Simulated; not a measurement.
Reference: PtSn2 (Fm-3m), PBEsol, DFPT electron-phonon coupling, linearised Boltzmann equation (plane waves, PAW, scalar-relativistic); geometry: relaxed with this functional, without spin-orbit coupling.

```
CELL_PARAMETERS angstrom
      0.00000     3.22637     3.22637
      3.22637     0.00000     3.22637
      3.22637     3.22637     0.00000
ATOMIC_POSITIONS crystal
  Sn 0.75000 0.75000 0.75000
  Sn 0.25000 0.25000 0.25000
  Pt 0.00000 0.00000 0.00000
```

The resistivity at 300 K is 11.9 μΩ·cm and the mean free path at 300 K comes out as 13.5 nm. The electron-phonon coupling λ is 0.34 and the logarithmic mean phonon energy is 9.3 meV.

Task: Replace Sn by Al on the same sites and relax. What happens?

Result: PtAl2 (Fm-3m): volume per atom 22.4 to 17.1 Å³; resistivity at 300 K falls (11.9 μΩ·cm to 6.8 μΩ·cm); mean free path at 300 K stays about the same (13.5 nm to 13.5 nm); electron-phonon coupling λ rises (0.34 to 0.40); logarithmic mean phonon energy rises (9.3 meV to 15.6 meV).

Task: Swap Pt for Ir, keeping the structure type. How do these values move?

Result: IrSn₂ (Fm-3m): volume per atom 22.4 to 21.3 Å³; resistivity at 300 K rises (11.9 μΩ·cm to 16.3 μΩ·cm); mean free path at 300 K falls (13.5 nm to 8.1 nm); electron-phonon coupling λ rises (0.34 to 0.50); logarithmic mean phonon energy rises (9.3 meV to 11.3 meV).

Moves up to 13 % count as about the same. Metals; harmonic phonons alone scatter; means over directions. The mean free path is weighted by the current that each state carries. Halving the electron mesh moves these values by up to 9 %; q meshes are mostly untested. Some of the runs warned that the eigensolver left states short of its tolerance. Spin-orbit coupling is left out.

Formula and space group known from diffraction (Crystallography Open Database), not checked to be the room-temperature form: IrSn2 (Fm-3m), PtSn2 (Fm-3m). The missing spin-orbit coupling matters most for IrSn2 (Fm-3m), PtAl2 (Fm-3m), PtSn2 (Fm-3m).
